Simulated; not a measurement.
AlP under load (space group Imm2), the program with PBEsol with spin-orbit coupling, rigid bands. Condition of this run: uniaxial stress along [110] of 2 GPa (compression positive) (the target of the relaxation). Band gap 1.31 eV, N_c = 1.17e19 cm⁻³ and N_v = 2.15e19 cm⁻³ at 300 K, conductivity masses along x (a = (-0.02, 2.71, 2.76) Å; b = (2.71, -0.02, 2.76) Å; c = (2.69, 2.69, 0.00) Å) of 0.380 mₑ (electrons) and 0.424 mₑ (holes). Take k_BT = 0.02585 eV.

Task: A film of it is 3 nm thick, with its normal along the direction named. Estimate the confinement energies in an infinite well.

Result: ħ²π²/(2m t²) = 0.376 eV·nm²/(m/mₑ × t²) gives 110 meV for electrons and 98.5 meV for holes, so the gap would widen to about 1.52 eV. Finite barriers and nonparabolic bands lower this, and with several valleys or bands the heaviest mass along the normal sets the lowest level, not this average.

Task: What thermal injection velocity √(2k_BT/πm) limits a ballistic channel along the direction named?

Result: 8.73e6 cm/s for electrons and 8.26e6 cm/s for holes, a ratio of √(m_h/m_e) = 1.06, for dilute carriers.

Task: Find the intrinsic carrier density and the intrinsic Fermi level.

Result: n_i = √(N_c N_v) exp(−E_g/2k_BT) = 1.59e19 × exp(−25.34) = 1.6e8 cm⁻³. The level lies (k_BT/2) ln(N_v/N_c) = 8 meV from mid-gap (positive towards the conduction band). Each 0.1 eV added to the gap lowers n_i by a factor of 6.9.

Rigid bands with the computed gap; masses take one relaxation time for all states.
